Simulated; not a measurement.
Cell and atoms of amorphous Si30N41La:

```xyz
72
Lattice="9.3694 0.0000 0.0000 0.0000 9.3694 0.0000 0.0000 0.0000 9.3694" Properties=species:S:1:pos:R:3 pbc="T T T"
Si     1.2453     7.3011     4.7265
Si     0.6797     4.8569     2.4740
Si     7.5662     8.0319     1.4766
Si     7.7359     6.1278     8.9567
Si     7.0228     2.4529     5.9063
Si     5.9490     1.1794     1.1594
Si     3.3171     7.4662     7.1455
Si     1.2732     1.5287     0.8758
Si     3.6568     8.2095     4.3240
Si     2.3861     4.2207     9.2294
Si     5.8991     5.7276     6.7187
Si     5.0223     5.3142     4.1232
Si     1.5621     0.7006     3.7569
Si     4.8693     5.9023     1.2377
Si     3.0079     4.9227     6.0631
Si     0.7865     8.1657     8.9725
Si     5.7187     8.2140     8.9945
Si     8.9736     3.9472     9.1695
Si     1.0241     5.6643     7.3340
Si     8.2353     0.0114     4.6378
Si     3.2152     3.0471     3.7106
Si     4.0787     2.9313     0.9712
Si     3.2583     8.6643     1.4638
Si     5.9650     2.6647     7.8369
Si     2.6584     6.0961     2.7457
Si     7.0478     4.0345     1.9955
Si     5.5962     9.3463     6.2422
Si     6.5186     7.7325     4.5439
Si     8.5017     2.3264     3.0280
Si     8.3902     0.9656     8.5090
N      7.5252     8.3511     3.2169
N      7.2480     8.6993     5.8463
N      3.4350     6.9098     1.3880
N      7.4793     4.5718     0.4297
N      8.5784     4.0681     2.9405
N      2.6297     8.2092     5.7014
N      9.3185     2.2101     9.3282
N      8.0576     1.7839     4.6448
N      6.2930     6.0880     5.0150
N      0.5746     1.4555     2.5109
N      0.9250     4.6448     0.7274
N      5.3854     2.3504     9.3628
N      8.7989     7.3257     0.4550
N      4.6027     8.6479     7.5971
N      7.0467     2.2491     2.0824
N      0.5015     8.9508     4.6579
N      2.5686     2.4944     0.2263
N      2.2538     1.9530     4.6935
N      6.2164     7.0126     0.9191
N      4.0244     4.0794     4.9071
N      5.4409     1.6702     6.3759
N      4.2092     2.3348     2.5168
N      7.6016     2.0687     7.5026
N      6.5319     6.8064     7.9062
N      3.9929     4.6098     0.4206
N      6.2802     4.0252     6.7668
N      2.7650     8.9971     3.0976
N      8.8762     5.2018     7.8967
N      5.6696     4.9653     2.5446
N      1.8421     7.0507     8.1168
N      3.8322     6.5480     3.9042
N      4.1430     5.9905     6.8162
N      4.7992     9.2327     0.9701
N      5.1462     8.7819     4.6862
N      1.0160     6.5739     3.0850
N      7.1406     0.0872     0.2518
N      1.4253     5.8171     5.6716
N      0.1633     9.2994     7.8504
N      2.2777     4.3767     2.9532
N      1.8456     9.2314     0.5488
N      2.1166     4.2353     7.4840
La     2.0811     1.2952     6.9699
```

Calculation: PBE, scalar-relativistic without spin-orbit coupling (plane waves to 420 eV, PAW).

The cell was made by melting and quenching with the CHGNet potential and then relaxed with DFT. N atoms were pushed apart under 1.9 Å during the dynamics, to hinder bonds among them. The hot cell started wider than the set density and was brought back towards it in steps. It is the lowest in DFT energy of 2 quenches. It is a model cell: composition and starting density were chosen by hand, and all elements were melted together. No dispersion term was used. Its density started from a set value of 3.14 and ended at 3.14 g/cm³. The quench (nominally 300 K/ps over its main leg) was far faster than any real one, so the model tends to hold more defects than a real film. One small periodic cell is one sample of the glass; other quenches scatter about these values. The volume was free in the relaxation, at fixed shape. Stress components on the final sampling reach 5.8 GPa.

Bonds are counted up to Si-Si 2.60 Å, Si-N 2.28 Å, Si-La 3.20 Å, N-N 1.70 Å, N-La 3.06 Å, La-La 3.96 Å. Two cations that share two anions don't count as bonded, nor two that share one unless they lie closer than Si-Si 2.38 Å, Si-La 3.11 Å, La-La 3.85 Å.

Q: Give the coordination numbers, mean bond lengths and angles.

A: 
```
Item                                                               Value
---------------------------------  -------------------------------------
Mean coordination of Si by anions             4.07 (28 with 4, 2 with 5)
Mean coordination of N              3.10 (1 with 2, 35 with 3, 5 with 4)
Mean coordination of La by anions                        5.00 (1 with 5)
Mean Si-N bond                     1.774 Å (spread 0.071 Å, 122 counted)
Mean N-La bond                       2.724 Å (spread 0.238 Å, 5 counted)
Bond angle at Si                               mean 108.8°, spread 15.3°
Bond angle at N                                mean 114.1°, spread 17.4°
Bond angle at La                               mean 106.5°, spread 31.3°
```

Q: Which atoms depart from the most common coordination of their element?

A: Si4 has 5 (N54 1.74 Å, N34 1.79 Å, N58 1.81 Å, N43 1.82 Å, N49 2.21 Å); Si17 has 5 (N49 1.83 Å, N44 1.84 Å, N63 1.92 Å, N54 1.96 Å, N66 1.99 Å); N36 has 4 (Si9 1.72 Å, Si7 1.76 Å, Si1 1.92 Å, La72 2.82 Å); N47 has 4 (Si22 1.74 Å, Si8 1.74 Å, Si10 1.77 Å, La72 2.93 Å); N49 has 4 (Si14 1.77 Å, Si3 1.78 Å, Si17 1.83 Å, Si4 2.21 Å); N52 has 2 (Si22 1.66 Å, Si21 1.71 Å); N66 has 4 (Si6 1.85 Å, Si30 1.89 Å, Si3 1.93 Å, Si17 1.99 Å); N71 has 4 (Si10 1.77 Å, Si19 1.81 Å, Si15 1.81 Å, La72 2.98 Å).

Q: List the pairs of like atoms that count as bonded by the rules above.

A: There are none by these rules.
